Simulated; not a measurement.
**One system, several functionals: Al (fcc), {110} plane, cut in the gap of 1.43 Å, slip along <001>**

Plane waves (420 eV; r2SCAN 500 eV), PAW. Every level runs on PBE's geometry and lattice, references too; where a level's own lattice differs, its energies carry a bias. One fault in a tilted cell, atoms relaxed along the normal alone, height held. The relaxation kept the symmetry of its start, so a lower minimum of less symmetry isn't excluded. Γ-centred 10×14×3 mesh, Fermi-Dirac smearing of 0.1 eV. Spin-orbit coupling is left out.

| level | highest fault energy of the shifts 1/6, 1/3, 1/2 and 2/3 (J/m²) | pressure of the bulk reference at PBE's lattice (GPa) | cost of a single point against PBEsol's (rough) |
|---|---|---|---|
| LDA | 0.79 | … | 1.0 |
| PBEsol | … | -1.5 | 1 |
| PBE | 0.98 | 0.0 | like PBEsol |
| r2SCAN | 0.89 | … | 2 |

### Question
Fill in the missing entries.

### Answer

- LDA, pressure of the bulk reference at PBE's lattice (GPa): -3.2
- PBEsol, highest fault energy of the shifts 1/6, 1/3, 1/2 and 2/3 (J/m²): 0.98
- r2SCAN, pressure of the bulk reference at PBE's lattice (GPa): -3.0
